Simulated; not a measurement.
A structure of KNbO3/NaNbO3 cubic perovskite (001) superlattice K5Na3Nb8O24 on KNbO3, with like interfaces (KNbO3 and NaNbO3 held in this type, which need not be the stable form; untilted and non-polar, as the cell's symmetry holds it, where a distortion can lie lower) off equilibrium:

```yaml
crystal:
  lattice:
    - [4.02643, 0.00000, 0.00000]
    - [0.00000, 4.02643, 0.00000]
    - [0.00000, 0.00000, 31.95855]
  atoms:
    - { symbol: K, position: [0.00000, 0.00000, 0.00000] }
    - { symbol: O, position: [0.50000, 0.50000, 0.00000] }
    - { symbol: Nb, position: [0.50000, 0.50000, 0.06299] }
    - { symbol: O, position: [0.50000, 0.00000, 0.06299] }
    - { symbol: O, position: [0.00000, 0.50000, 0.06299] }
    - { symbol: K, position: [0.00000, 0.00000, 0.12599] }
    - { symbol: O, position: [0.50000, 0.50000, 0.12599] }
    - { symbol: Nb, position: [0.50000, 0.50000, 0.18898] }
    - { symbol: O, position: [0.50000, 0.00000, 0.18898] }
    - { symbol: O, position: [0.00000, 0.50000, 0.18898] }
    - { symbol: K, position: [0.00000, 0.00000, 0.25198] }
    - { symbol: O, position: [0.50000, 0.50000, 0.25198] }
    - { symbol: Nb, position: [0.50000, 0.50000, 0.31497] }
    - { symbol: O, position: [0.50000, 0.00000, 0.31497] }
    - { symbol: O, position: [0.00000, 0.50000, 0.31497] }
    - { symbol: K, position: [0.00000, 0.00000, 0.37797] }
    - { symbol: O, position: [0.50000, 0.50000, 0.37797] }
    - { symbol: Nb, position: [0.50000, 0.50000, 0.44096] }
    - { symbol: O, position: [0.50000, 0.00000, 0.44096] }
    - { symbol: O, position: [0.00000, 0.50000, 0.44096] }
    - { symbol: K, position: [0.00000, 0.00000, 0.50396] }
    - { symbol: O, position: [0.50000, 0.50000, 0.50396] }
    - { symbol: Nb, position: [0.50000, 0.50000, 0.56695] }
    - { symbol: O, position: [0.50000, 0.00000, 0.56695] }
    - { symbol: O, position: [0.00000, 0.50000, 0.56695] }
    - { symbol: Na, position: [0.00000, 0.00000, 0.62863] }
    - { symbol: O, position: [0.50000, 0.50000, 0.62863] }
    - { symbol: Nb, position: [0.50000, 0.50000, 0.69030] }
    - { symbol: O, position: [0.50000, 0.00000, 0.69030] }
    - { symbol: O, position: [0.00000, 0.50000, 0.69030] }
    - { symbol: Na, position: [0.00000, 0.00000, 0.75198] }
    - { symbol: O, position: [0.50000, 0.50000, 0.75198] }
    - { symbol: Nb, position: [0.50000, 0.50000, 0.81365] }
    - { symbol: O, position: [0.50000, 0.00000, 0.81365] }
    - { symbol: O, position: [0.00000, 0.50000, 0.81365] }
    - { symbol: Na, position: [0.00000, 0.00000, 0.87533] }
    - { symbol: O, position: [0.50000, 0.50000, 0.87533] }
    - { symbol: Nb, position: [0.50000, 0.50000, 0.93701] }
    - { symbol: O, position: [0.50000, 0.00000, 0.93701] }
    - { symbol: O, position: [0.00000, 0.50000, 0.93701] }
```

These are PBE (plane waves to 420 eV, PAW) values and carry that method's errors. No spin–orbit coupling; the runs are not spin-polarised. Its k-point mesh 6×6×1, Fermi–Dirac width 0.01 eV.

### Question
What forces act on the atoms (eV/Å, in the order given), and what is the pressure?

### Answer
```
atom     Fx     Fy      Fz
----  -----  -----  ------
K1    0.000  0.000   0.001
O2    0.000  0.000   0.073
Nb3   0.000  0.000  -0.001
O4    0.000  0.000  -0.002
O5    0.000  0.000  -0.002
K6    0.000  0.000   0.001
O7    0.000  0.000   0.005
Nb8   0.000  0.000   0.000
O9    0.000  0.000   0.000
O10   0.000  0.000   0.000
K11   0.000  0.000   0.000
O12   0.000  0.000   0.000
Nb13  0.000  0.000   0.000
O14   0.000  0.000   0.000
O15   0.000  0.000   0.000
K16   0.000  0.000  -0.001
O17   0.000  0.000  -0.005
Nb18  0.000  0.000   0.001
O19   0.000  0.000   0.002
O20   0.000  0.000   0.002
K21   0.000  0.000  -0.001
O22   0.000  0.000  -0.073
Nb23  0.000  0.000  -0.372
O24   0.000  0.000   0.179
O25   0.000  0.000   0.179
Na26  0.000  0.000  -0.007
O27   0.000  0.000  -0.083
Nb28  0.000  0.000   0.000
O29   0.000  0.000   0.002
O30   0.000  0.000   0.002
Na31  0.000  0.000   0.000
O32   0.000  0.000   0.000
Nb33  0.000  0.000   0.000
O34   0.000  0.000  -0.002
O35   0.000  0.000  -0.002
Na36  0.000  0.000   0.007
O37   0.000  0.000   0.083
Nb38  0.000  0.000   0.372
O39   0.000  0.000  -0.179
O40   0.000  0.000  -0.179
```

Pressure: -1.03 GPa.
